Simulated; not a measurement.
The parent structure is PbF2 in the fluorite structure (space group Fm-3m, No. 225; a = 6.001 Å). Axes: x, y, z lie along the cube axes.

All numbers come from PBE (PAW, without spin-orbit coupling).

It is then changed as follows: a pure shear with ε_xy = ε_yx = 0.0114; the atoms relax in the strained cell.

Problem. Predict the stress tensor and what it implies for the stiffness.

Solution. Stress of the strained cell less that of the base (GPa, compression positive):
```
   0.01   -0.46    0.00
  -0.46    0.01    0.00
   0.00    0.00    0.02
```

Then −Δσ/γ with γ = 2ε = 0.0228 gives relaxed-ion elastic constants: C66 ≈ 20 GPa.

Whether these cells are dynamically stable was not tested.
